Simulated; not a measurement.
# A computed series for BaO: point defects

Base system: a 16-atom supercell of BaO in the rock salt structure (space group Fm-3m, No. 225; a = 5.544 Å) at its relaxed geometry.

One neutral defect a cell, atoms relaxed at fixed cell.

Computed with r2SCAN/PAW, no spin-orbit coupling.

| change | pressure | largest displacement of a host atom from its site in the perfect cell |
|---|---|---|
| perfect supercell | 0.0 GPa | – |
| O vacancy | 0.3 GPa | 0.07 Å |
| Be on a Ba site, symmetric start | -4.8 GPa | 0.09 Å |
| Ba interstitial (started 2.17 Å from the nearest host atom), symmetric start | 9.9 GPa | 0.51 Å |
| Ba on a O site (antisite) | 4.6 GPa | 0.21 Å |
| S on a O site | 5.3 GPa | 0.14 Å |

Other magnetic orders, which the real material may have, were not ruled out. The cell is small, so the values are those of an ordered compound at a high defect concentration; dilute-limit values will differ. A case with no gap was solved on a k-mesh chosen for an insulator, which is coarse for it. Defects with a symmetric start kept the site's symmetry and may sit on a saddle; the others started slightly shaken. Starting moments died away, wholly or in part, for Be on a Ba site, Ba interstitial (started 2.17 Å from the nearest host atom), Ba on a O site (antisite) and S on a O site; another magnetic solution may exist.
